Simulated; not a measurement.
Take CdSe in the zinc blende structure (space group F-43m, No. 216; a = 6.1332 Å) as the base. Axes: x, y, z lie along the cube axes.

Structures relaxed with DFT with r2SCAN, PAW potentials and a 500 eV plane-wave cutoff, no spin-orbit coupling.

Base:

Simulated powder pattern, Cu Kα1, λ = 1.54056 Å (kinematic, ideal powder, no thermal factors, no anomalous dispersion; the 8 strongest lines at most, above 2 %, up to 2θ = 90°):

```csv
2θ (°),I/Imax (%),hkl
25.13,100,(111)
29.10,3.2,(200)
41.61,74,(220)
49.23,46,(311)
60.31,12,(400)
66.38,18,(331)
75.94,24,(422)
81.48,14,(333)
```

Perturbation: biaxial strain −1.67 %, plane normal [111], relaxed out of plane (Cartesian); in-plane vectors clamped, the third vector and the atoms free.

**Question.** How do the reflections move or split?

**Answer.** 
Simulated powder pattern, Cu Kα1, λ = 1.54056 Å (kinematic, ideal powder, no thermal factors, no anomalous dispersion; the 8 strongest lines at most, above 2 %, up to 2θ = 90°):

```
2θ (°)  I/Imax (%)       hkl
------  ----------  --------
24.75           32     (111)
25.47          100  (1 -1 1)
41.43           50     (202)
42.36           47  (2 -2 0)
48.86           18     (311)
49.67           28  (3 -1 1)
60.74           16     (400)
76.84           16  (4 -2 2)
```

The indices refer to the base's conventional cell; one index is shown for lines that coincide. The space group is now R3m (No. 160).

No phonon test of stability was made.
